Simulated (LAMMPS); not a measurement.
MD of C (diamond structure) at zero pressure, 1000 atoms, as a crystal; each row is its own run.

Model: classical MD, pair style tersoff, file SiCGe.tersoff (SiCGe.tersoff-Si(D)-C), run in LAMMPS.

| T (K) | volume (Å³/atom) |
|---|---|
| 200 | 5.6860 |
| 300 | 5.6959 |
| 1800 | 5.8518 |
| 2400 | 5.9164 |
| 3000 | 5.9820 |
| 3600 | 6.0555 |
| 4800 | 6.3311 |

**Question.** Fit a straight line, y = a + b x, to these rows (x is the first column, y the second) and predict the run at x = 4200.

**Answer.** Least squares gives a = 5.6326 and b = 0.0001299. At x = 4200 the fit predicts 6.1780 Å³/atom. The run itself gave 6.162 ± 0.002 Å³/atom, so the fit is 0.27 % high.

Caution: in nature diamond is only metastable at this pressure, where graphite is the stable solid, and short runs keep a crystal in its starting form.

Caution (rows 200; 300): nuclei are classical, which matters for such light atoms.

Caution (rows 1800; 2400; 3000; 3600; 4200; 4800): a run this short can hold a crystal over, or a liquid under, the potential's own melting point, which these runs don't give.
